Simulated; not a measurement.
Take AgI in the zinc blende structure (space group F-43m, No. 216; a = 6.628 Å) as the base.

All numbers come from PBE (plane waves to 420 eV, PAW, without spin-orbit coupling).

Before the change:

The band gap is 1.34 eV and the shortest interatomic distance is 2.870 Å. The gap character is direct at Γ and the density comes out as 5.35 g/cm³. The hole mass comes out as 0.22, 0.79, 0.79 mₑ (at Γ).

Modification: a hydrostatic pressure of 9 GPa.

Question: How does this affect the band gap?

Answer: The band gap is nearly the same (1.34 eV against 1.35 eV).

Question: Estimate the effect on the shortest interatomic distance.

Answer: The shortest interatomic distance drops by 0.187 Å, from 2.870 Å to 2.683 Å.

Question: Predict the new gap character.

Answer: The gap character is still direct at Γ.

Question: Predict the new density.

Answer: The density goes up by 1.20 g/cm³ to 6.55 g/cm³.

Question: How does this affect the hole mass?

Answer: The hole mass (degenerate bands, along [100]) goes from 0.22, 0.79, 0.79 mₑ (at Γ) to 0.18, 0.56, 0.56 mₑ (at Γ).

With I present, leaving out spin-orbit coupling can change the band edges. Load acts through the strain it causes; cell and atoms are relaxed under it. Effective masses come from finite differences of ±0.01 Å⁻¹. Whether these cells are dynamically stable was not tested. Real AgI turns to a denser rock-salt phase far below 9 GPa; that phase was not computed, so the compressed zinc blende cell here is hypothetical.

The program is a first-principles code.
